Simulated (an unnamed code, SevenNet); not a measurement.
## How the lattice parameter a of Li2O2 (P6₃/mmc, No. 194) moves with the method

No measured value is used here.

| level (code) | value (Å) |
|---|---|
| SevenNet-0 (SevenNet) | ___ |
| LDA (unnamed code) | ___ |
| PBE (unnamed code) | ___ |
| PBEsol (unnamed code) | 3.123 |
| PBE-D3(BJ) (unnamed code) | 3.107 |
| PBE-D4 (unnamed code) | 3.135 |
| r²SCAN (unnamed code) | 3.112 |
| r²SCAN-D4 (unnamed code) | 3.102 |
| r²SCAN+rVV10 (unnamed code) | 3.101 |

Task: What belongs in the gaps?

Result: 
- SevenNet-0 (SevenNet), value (Å): 3.178
- LDA (unnamed code), value (Å): 3.060
- PBE (unnamed code), value (Å): 3.161

SevenNet-0, LDA, PBE, PBEsol, PBE-D3(BJ), PBE-D4, r²SCAN, r²SCAN-D4, r²SCAN+rVV10: the relaxation could not lower the start's symmetry, so the cell can be a saddle point above a distorted one. The unnamed code's density-functional and Hartree–Fock values are scalar-relativistic unless marked +SOC, with PAW data made under PBE.

Machine-learned potentials (SevenNet-0) are trained on DFT data, which may include these solids.
